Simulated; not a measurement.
Start of a relaxation of SiC-ML on SiC-ML (SiC-ML a predicted or substrate-bound sheet, here free):

```yaml
crystal:
  lattice:
    - [3.09123, 0.00000, 0.00000]
    - [-1.54562, 2.67709, 0.00000]
    - [0.00000, 0.00000, 21.35000]
  atoms:
    - { symbol: Si, position: [0.33333, 0.66667, 0.42155] }
    - { symbol: C, position: [0.66667, 0.33333, 0.42155] }
    - { symbol: Si, position: [0.33333, 0.66667, 0.57845] }
    - { symbol: C, position: [0.66667, 0.33333, 0.57845] }
```

Computed with PBE (plane waves to 420 eV, PAW). Spin–orbit coupling is left out. Its k-point mesh 12×12×1, Fermi–Dirac width 0.01 eV. A dipole correction is on.

Without a dispersion term the force test is met over a range of spacings. Held fixed: the whole cell; free forces relaxed under 0.012 eV/Å.

Q: What does it relax into, and how much energy is released?

A: The energy falls by 0.226 eV, and the end has space group P-6m2, which the start had and the run cannot lower; the largest move of an atom within the cell is 0.893 Å (C2).

```yaml
crystal:
  lattice:
    - [3.09123, 0.00000, 0.00000]
    - [-1.54562, 2.67709, 0.00000]
    - [0.00000, 0.00000, 21.35000]
  atoms:
    - { symbol: Si, position: [0.33333, 0.66667, 0.37975] }
    - { symbol: C, position: [0.66667, 0.33333, 0.37973] }
    - { symbol: Si, position: [0.33333, 0.66667, 0.62025] }
    - { symbol: C, position: [0.66667, 0.33333, 0.62027] }
```
